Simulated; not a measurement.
SrRuO3: O → S

Take SrRuO$_{3}$ (space group I4/mcm, No. 140; a = 5.4820 Å, c = 7.9029 Å; ferromagnetic; a cell from a computed database, its experimental status unchecked) as the base.

The change: every O is replaced by S, then cell and atoms are relaxed.

Level of theory: plane-wave PAW DFT at the PBEsol level (unnamed code 420 eV), spin-orbit coupling left out. k-mesh 11×11×11 (Γ-centred); smearing 0.05 eV (Fermi–Dirac), for the changed cell.

The volume per atom increases by 7.307 Å³ (11.88 Å³ → 19.18 Å³) and the density decreases by 1.69 g/cm³ (6.62 g/cm³ → 4.93 g/cm³). The lattice parameter a grows by 38.5 pm to 586.7 pm and the c/a ratio goes up by 0.458 (1.442 → 1.900). The space group remains I4/mcm (No. 140) and the shortest interatomic distance changes in kind: in the oxide it is a Ru–O bond (1.97 Å), in the sulphide an S–S bond (221.9 pm), shorter than the nearest Ru–S contacts (2.29 Å). The band gap stays zero.

Final structure:

```
SrRuS3
1.0
   -2.93354     2.93354     5.57252
    2.93354    -2.93354     5.57252
    2.93354     2.93354    -5.57252
Sr Ru S
2 2 6
Direct
  0.75000   0.25000   0.50000
  0.25000   0.75000   0.50000
  0.00000   0.00000   0.00000
  0.50000   0.50000   0.00000
  0.36631   0.86631   0.23262
  0.63369   0.13369   0.76738
  0.86631   0.63369   0.50000
  0.13369   0.36631   0.50000
  0.25000   0.25000   0.00000
  0.75000   0.75000   0.00000
```

Cost of the whole job for the changed cell (relaxation, final SCF and bands): around 9 core-minutes (rough).

The magnetic state is the one reached from the starting moments; the real material's order can differ, and small cells can't hold many antiferromagnetic ones. Stability against distortions was not tested. As relaxed here, SrRuS3 is a hypothetical phase, not in the database extracts checked. No Hubbard U is applied, and correlation can decide whether such a compound is a metal. Spin-polarised in the final run: base; the other runs are not. SrRuS3 changed shape markedly on relaxing: S atoms paired up, and each Ru keeps four near S neighbours (2.29 Å) with two more at 2.79 Å, so it is no longer a perovskite like the parent, though the space group is the same. SrRuS3 has a high density of states at the Fermi level and may be magnetic at this level.
